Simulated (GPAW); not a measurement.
GPAW run on FeAl (P4mm, 2 atoms in the cell): relaxation of the atoms.

Method of the run: LDA (Perdew-Wang 92), GPAW PAW datasets LDA (gpaw-data 1.0.1) (plane waves; GPAW).

The change in words: one atom moved by 0.15 angstrom; optimizer: default → BFGS; fmax: default → 0.2 eV/Å. Reference geometry:
```xyz
2
Lattice="2.9187 0.0000 0.0000 0.0000 2.9187 0.0000 0.0000 0.0000 2.9187" Properties=species:S:1:pos:R:3 pbc="T T T"
Al     1.4594     1.4594     1.4594
Fe     0.0000     0.0000     0.0000
```

Reference input (self-consistent single point, DFT LDA (Perdew-Wang 92), plane waves, GPAW PAW datasets LDA (gpaw-data 1.0.1)): mode = pw; ecut = 850 eV; xc = LDA; kpts = 9 9 9; mesh shift (steps) = 0 0 0; occupations.name = fermi-dirac; occupations.width = 0.1 eV; nbands = -6; convergence.density = 1e-05 e/electron; convergence.energy = 1e-05 eV/electron; symmetry.symmorphic = false; symmetry.tolerance = 0.0005. This run's input differs from it in these lines:

```diff
@@ -1,2 +1,3 @@
 from ase import Atoms
+from ase.optimize import BFGS
 from ase.units import GPa
@@ -8,3 +9,3 @@
                     [0.000000, 0.000000, 2.918730]],
-              positions=[[1.459365, 1.459365, 1.459365],
+              positions=[[1.459365, 1.459365, 1.609364],
                          [0.000000, 0.000000, 0.000000]],
@@ -23,2 +24,8 @@
 
+opt = BFGS(atoms, logfile='-')
+converged = opt.run(fmax=0.2, steps=40)
+print('Relaxation converged:', converged)
+print('Cell:', atoms.cell.cellpar().round(4))
+print(atoms.get_scaled_positions().round(5))
+
 energy = atoms.get_potential_energy()
```

Log, with long lists cut:

```
     iter     time        total  log10-change:
                         energy   eigst   dens
iter:   1 --:--:--   -14.968393
iter:   2 --:--:--   -15.010576   -0.10  -1.23
iter:   3 --:--:--   -14.990699   -0.85  -1.24
iter:   4 --:--:--   -14.998162   -0.96  -1.29
iter:   5 --:--:--   -14.952164   -1.68  -1.57
iter:   6 --:--:--   -14.998940   -1.92  -2.04
iter:   7 --:--:--   -14.951524   -1.98  -1.73
iter:   8 --:--:--   -14.951446   -3.17  -2.39
iter:   9 --:--:--   -14.951079   -3.53  -2.61
iter:  10 --:--:--   -14.951038   -3.97  -2.72
iter:  11 --:--:--   -14.950984c  -4.19  -2.77
iter:  12 --:--:--   -14.950994c  -4.56  -3.29
iter:  13 --:--:--   -14.950986c  -5.02  -3.78
iter:  14 --:--:--   -14.950983c  -5.39  -3.88
iter:  15 --:--:--   -14.950982c  -5.45  -3.91
   [... 2 lines left out ...]
iter:  18 --:--:--   -14.950977c  -6.27  -4.14
iter:  19 --:--:--   -14.950977c  -6.76  -4.43
iter:  20 --:--:--   -14.950978c  -6.79  -4.49
iter:  21 --:--:--   -14.950978c  -7.12  -4.96
iter:  22 --:--:--   -14.950977c  -7.53c -5.09c
Converged after 22 iterations.

Dipole moment: (-0.000000, -0.000000, 0.239176) |e|*Ang

Energy contributions relative to reference atoms: (reference = -41136.360678)

Kinetic:         +8.575078
Potential:       -5.327092
External:        +0.000000
XC:             -18.231603
Entropy (-ST):   -0.089148
Local:           +0.077213
SIC:             +0.000000
--------------------------
Free energy:    -14.995551
Extrapolated:   -14.950977

Showing only first 2 kpts
 Kpt  Band  Eigenvalues  Occupancy
  0     3      8.66306    0.43405
  0     4      8.67657    0.38988
  0     5      8.67657    0.38988
  0     6     14.70620    0.00000

  1     3      8.54210    0.96325
  1     4      8.54210    0.96325
  1     5      8.67729    0.38762
  1     6     13.17394    0.00000

Fermi level: 8.53475

No gap
   [... lines left out ...]
Free energy:    -15.017487
Fermi level: 8.53861
No gap
Free energy:    -15.064419
Fermi level: 8.54714
No gap
   [... lines left out ...]

BFGS:    2 --:--:--      -15.064419        0.001808
Relaxation converged: True
Cell: [ 2.9187  2.9187  2.9187 90.     90.     90.    ]
[[0.5     0.5     0.52564]
 [0.      0.      0.02573]]
Energy (eV): -15.0202
Stress tensor:
     0.110440     0.000000     0.000000
     0.000000     0.110440     0.000000
     0.000000     0.000000     0.110435
Stress (GPa, Voigt): [17.6944 17.6944 17.6936  0.      0.      0.    ]
```

The run converged. GPAW prints stress with tension positive. 

Summary of the result:
| Item | Value |
|---|---|
| Free energy E − TS (from the program's reference atoms) | -15.0644 eV |
| Fermi level (on the code's own zero) | 8.55 eV |
| Pressure | -17.69 GPa |
| Largest force (vector length) | 0.002 eV/Å |
| Relaxation steps | 2 |

The starting cell has typed, rounded lattice constants, without a prior relaxation at this level. Its lattice was rescaled by up to half a per cent. For this run, on top of that: one atom moved by 0.15 angstrom. Spin polarisation is off. The relaxation keeps the symmetry of its start, so its end need not be a minimum.

Cost on one core of a shared machine: roughly 40 s.
